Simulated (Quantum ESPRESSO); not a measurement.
A self-consistent single point of ZnS (R3m, 2 atoms in the cell) with Quantum ESPRESSO.

Method of the run: PBE, GBRV 1.5 ultrasoft (PBE) pseudopotentials (plane waves; Quantum ESPRESSO).

```
CELL_PARAMETERS angstrom
      1.92229    -1.10983     3.13908
      0.00000     2.21967     3.13908
     -1.92229    -1.10983     3.13908
ATOMIC_POSITIONS crystal
  Zn 0.00531 0.00531 0.00531
  S  0.25000 0.25000 0.25000
```

Reference input (self-consistent single point, DFT, PBE, plane waves, GBRV 1.5 ultrasoft (PBE) pseudopotentials): ecutwfc = 50 Ry; ecutrho = 250 Ry; occupations = smearing; smearing = fermi-dirac; degauss = 0.00147 Ry; potentials = {Zn: zn_pbe_v1.uspp.F.UPF, S: s_pbe_v1.4.uspp.F.UPF}; K_POINTS = automatic 6 6 6 0 0 0; conv_thr = 1e-10 Ry; mixing_beta = 0.7. This run's input differs from it in these lines:

```diff
@@ -18,3 +18,3 @@
  smearing = 'fermi-dirac'
- degauss = 0.00147
+ degauss = 0.036749
 /
```

Output, abridged:

```
     Self-consistent Calculation

     iteration #  1     ecut=    50.00 Ry     beta= 0.70

     Threshold (ethr) on eigenvalues was too large:
     Diagonalizing with lowered threshold

     total energy              =    -485.72976900 Ry
     estimated scf accuracy    <       0.10348363 Ry

     iteration #  2     ecut=    50.00 Ry     beta= 0.70

     total energy              =    -485.75241341 Ry
     estimated scf accuracy    <       0.08834192 Ry

     iteration #  3     ecut=    50.00 Ry     beta= 0.70

     total energy              =    -485.77194239 Ry
     estimated scf accuracy    <       0.00304935 Ry

   [... 3 blocks of this kind left out ...]

     iteration #  7     ecut=    50.00 Ry     beta= 0.70

     total energy              =    -485.77267775 Ry
     estimated scf accuracy    <       0.00000005 Ry

     iteration #  8     ecut=    50.00 Ry     beta= 0.70
     End of self-consistent calculation

     the Fermi energy is     8.0682 ev

!    total energy              =    -485.77267776 Ry
     estimated scf accuracy    <          7.0E-11 Ry
     smearing contrib. (-TS)   =      -0.00697099 Ry
     internal energy E=F+TS    =    -485.76570677 Ry

     convergence has been achieved in   8 iterations

     Forces acting on atoms (cartesian axes, Ry/au):

     atom    1 type  1   force =     0.00000000   -0.00000000   -0.01177524
     atom    2 type  2   force =     0.00000000    0.00000000    0.01177524

     Total force =     0.016653     Total SCF correction =     0.000016

          total   stress  (Ry/bohr**3)                   (kbar)     P=        3.94
  -0.00001877   0.00000000  -0.00000000           -2.76        0.00       -0.00
   0.00000000  -0.00001877  -0.00000000            0.00       -2.76       -0.00
  -0.00000000  -0.00000000   0.00011799           -0.00       -0.00       17.36

   JOB DONE.
```

The run converged in 8 iterations. Against the reference run the free energy goes down by 9.1 meV/atom, the pressure goes from 0.16 to 0.39 GPa, and the largest force moves little (0.305 to 0.303 eV/Å). The reference run has a gap of 2.00 eV on the mesh. Here the wide smearing partly fills levels on both sides of the gap, so none is read off from the occupations.

The starting cell has typed, rounded lattice constants, without a prior relaxation at this level. Its lattice was rescaled by up to half a per cent. One atom was moved a little off its site on purpose. The partial filling comes from the smearing and does not mean that the bands overlap or that the compound is a metal.
